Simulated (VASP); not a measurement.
AgCl: energy against strain

AgCl (rock salt, Fm-3m, 21.917 Å³/atom and stress up to 0.22 GPa in the relaxed cell, cube axes along x, y and z) under an equal strain ε along x and y, with z held. PBE in VASP (plane waves, PAW), 480 eV, 10×10×10 Γ-centred mesh, Gaussian smearing 0.05 eV; ions are relaxed, or left where forces stay under 0.02 eV/Å, within the symmetry of each cell.

Here s stands for strain and y for E less E0.

```
strain (%)  E less E0 (meV/atom)
----------  --------------------
-3.00                          ?
-1.50                       4.19
-1.00                       2.08
-0.50                       0.70
0.00                        0.00
0.50                       -0.07
1.00                        0.45
1.50                        1.51
```

Fit y of the 7 rows that show it with a parabola. Least squares gives y = -0.001 - 0.8621·s + 1.2671·s². Residuals (row less fit): 0.047, -0.048, -0.047, 0.001, 0.045, 0.046, -0.047; standard error 0.057 (degrees of freedom: 4). Twice the quadratic coefficient over the volume, 2 × 1.2671 meV × 10⁴ × 0.1602 / 21.917 Å³, is the elastic constants 2(C11 + C12) = 185 ± 4 GPa (± standard error of the fit, which holds the terms cut off).

Task: What does the fit predict for y at s = -3.00, and how far is the calculated value from it?

Result: y = -0.001 - 0.8621 × (-3.0) + 1.2671 × (-3.0)² = 13.989 meV/atom. The calculation gives 15.39 meV/atom, 1.401 meV/atom above the prediction (9.1 % of the range of y in the table). The row lies outside the fitted rows, so this is an extrapolation. From the scatter of the fitted rows alone, a prediction at this place has a standard error of 0.219 meV/atom, so the miss is 6.4 times that.

A polynomial of degree 3 through the 12 other runs of the series gives 15.33 there, so most of the miss is curvature that the fit leaves out. Rows are the converged runs of the series near zero and its far end, less any whose ions stayed unrelaxed beside relaxed ones; series whose fitted rows scatter by over a few per cent of the range, as at a crossing or softening among them, aren't shown in this form. Most that stay on the fit to the last digits aren't either.
